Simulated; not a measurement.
Consider Mn₃Pt (space group P6_3/mmc, No. 194; a = 5.153 Å, c = 4.000 Å; treated as non-magnetic; a cell from a computed database, its experimental status unchecked).

The values are results of plane-wave PAW DFT at the PBEsol level (unnamed code 420 eV), scalar-relativistic without spin-orbit coupling, not measurements.

One change was made to it. Results:

The band gap stays zero; the lattice parameter a drops by 0.056 Å to 5.097 Å.

Question: Name the change that was made.
(A) pressure 3 GPa
(B) pressure −2 GPa
(C) pressure 10 GPa

Answer: C, pressure 10 GPa. For comparison, the lattice parameter a in the other runs: pressure −2 GPa gives 5.166 Å; pressure 3 GPa gives 5.135 Å.

Load acts through the strain it causes; cell and atoms are relaxed under it. Stability against distortions was not tested. No other phases were tried under pressure. The base was started with parallel Mn moments, which vanished on relaxation; antiferromagnetic order was not tried. Known Mn₃Pt is a cubic antiferromagnet, so the non-magnetic state here is probably not the ground state, and its lattice parameters are probably too small. The final runs are not spin-polarised.
